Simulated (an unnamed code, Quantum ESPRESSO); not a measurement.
A Quantum ESPRESSO input for a self-consistent single point of GaBi (F-43m, 2 atoms in the cell) (DFT, LDA (PW92), plane waves, PseudoDojo standard norm-conserving (LDA) pseudopotentials):

```fortran
&CONTROL
    calculation = 'scf'
    prefix = 'GaBi'
    outdir = './out'
    pseudo_dir = './'
    verbosity = 'high'
    tprnfor = .true.
    tstress = .true.
/
&SYSTEM
    ibrav = 2
    A = 6.3653300000
    nat = 2
    ntyp = 2
    ecutwfc = 80
    occupations = 'smearing'
    smearing = 'gaussian'
    degauss = 0.0147
/
&ELECTRONS
    conv_thr = 1e-10
    mixing_beta = 0.7
/
ATOMIC_SPECIES
Ga    69.7230  Ga.upf
Bi   208.9804  Bi.upf
ATOMIC_POSITIONS {angstrom}
Ga   -1.5913325000    1.5913325000    1.5913325000
Bi    0.0000000000    0.0000000000    0.0000000000
K_POINTS {automatic}
12 12 12  0 0 0
```

Task: Write the same calculation as an input for the unnamed code.

Result: One input that does it (others would too):

Unnamed-code input:
```yaml
crystal:
  lattice:
    - [0.000000, 3.182665, 3.182665]
    - [3.182665, 0.000000, 3.182665]
    - [3.182665, 3.182665, 0.000000]
  atoms:
    - { symbol: Ga, position_ang: [1.591333, 1.591333, 1.591333] }
    - { symbol: Bi, position_ang: [0.000000, 0.000000, 0.000000] }
kpoints:
  mp_grid:
    grid: [12, 12, 12]
hamiltonian:
  xc: lda
  pseudopotentials:
    paw: { folder: ./paw }
    kind: paw
scf:
  occupations:
    method: gaussian
    width: 0.2
output:
  forces: true
  eigenvalues: true
  stress: true
```

Basis settings and potentials, where a program has them, do not carry over. This input uses DFT, LDA (PW92), plane waves, PAW files made with PBE. LDA parametrisations can differ slightly between programs. Both were run: pressure -2.05 GPa in Quantum ESPRESSO and -1.96 in the unnamed code. The unnamed code's pressure is the one without its finite-basis correction.

On the unnamed code: the starting cell comes from a database of computed structures (which also holds hypothetical and non-ambient phases and stackings), without a prior relaxation at this level.

On Quantum ESPRESSO: the starting cell comes from a database of computed structures (which also holds hypothetical and non-ambient phases and stackings), without a prior relaxation at this level.
